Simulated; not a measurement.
A working input for PtSb2 (Pa-3, 12 atoms in the cell) (DFT, PBEsol, plane waves, PAW files made with PBE):

Input:
```yaml
crystal:
  lattice:
    - [6.304116, 0.000000, 0.000000]
    - [0.000000, 6.304116, 0.000000]
    - [0.000000, 0.000000, 6.304116]
  atoms:
    - { symbol: Sb, position: [0.625000, 0.875000, 0.125000] }
    - { symbol: Sb, position: [0.125000, 0.625000, 0.875000] }
    - { symbol: Sb, position: [0.625000, 0.625000, 0.625000] }
    - { symbol: Sb, position: [0.375000, 0.375000, 0.375000] }
    - { symbol: Sb, position: [0.875000, 0.125000, 0.625000] }
    - { symbol: Sb, position: [0.875000, 0.375000, 0.125000] }
    - { symbol: Sb, position: [0.125000, 0.875000, 0.375000] }
    - { symbol: Sb, position: [0.375000, 0.125000, 0.875000] }
    - { symbol: Pt, position: [0.000000, 0.500000, 0.500000] }
    - { symbol: Pt, position: [0.500000, 0.000000, 0.500000] }
    - { symbol: Pt, position: [0.000000, 0.000000, 0.000000] }
    - { symbol: Pt, position: [0.500000, 0.500000, 0.000000] }
kpoints:
  mp_grid: { grid: [3, 3, 3] }
hamiltonian:
  xc: pbesol
  pseudopotentials: { paw: { folder: ./paw }, kind: paw }
scf:
  occupations: { method: gaussian, width: 0.02 eV }
output:
  forces: true
  eigenvalues: true
  stress: true
```

The run converged in 7 iterations: free energy E − TS (on the zero of these files) -100811.9739 eV; pressure 10.88 GPa; largest force (vector length) 0.105 eV/Å. Each of these slips is then made, one at a time:

(1)
Cartesian positions (in Å) typed under `position`, which is read as fractional

(2)
```diff
-  occupations: { method: gaussian, width: 0.02 eV }
+  occupations: { method: fixed }
```

**Question.** Predict the outcome of each change.

**Answer.** 
(1) Fractional and Cartesian coordinates mixed up. The run ended without a result after 14 iterations.
```
refused after 14 iterations: one_centre_occupation = 8.51e0 (threshold 2.00e0); read on the Sb atom at site 2 (counted from 0), in its partial waves of l = 3. The loop had accepted its state. The figure is how many electrons the atom's PAW partial-wave expansion lays in one spin orbital inside its sphere. Of a state that the partial waves describe, [...]
```

(2) Fixed (insulator-type) occupations, in a cell that has a small gap (0.07 eV) on this k-mesh. The run converged in 9 iterations, and against the sound input the free energy is nearly the same (within 1 meV/atom), the pressure stays at 10.88 GPa and the largest force stays at 0.105 eV/Å. The full log also holds (shortened here): “WARN: iter 2: σ=0 fill of 96 bands saw a band overlap (occupied 15.9151 eV > unoccupied 15.7446 eV) — on an unconverged iterate often a transient of an (band_overlap_at_count)”.

The starting cell has typed, rounded lattice constants, without a prior relaxation at this level. Its lattice was rescaled by a random factor within 2.5 % of one. Spin polarisation is off. In the base run, with a pressure of about 11 GPa the cell is away from its equilibrium volume at this level. The program's pressure includes its estimate of the finite-basis (Pulay) stress.

Left out of this page: 4 runs of the series outside the window shown, repeating another row's setting, or not comparable.
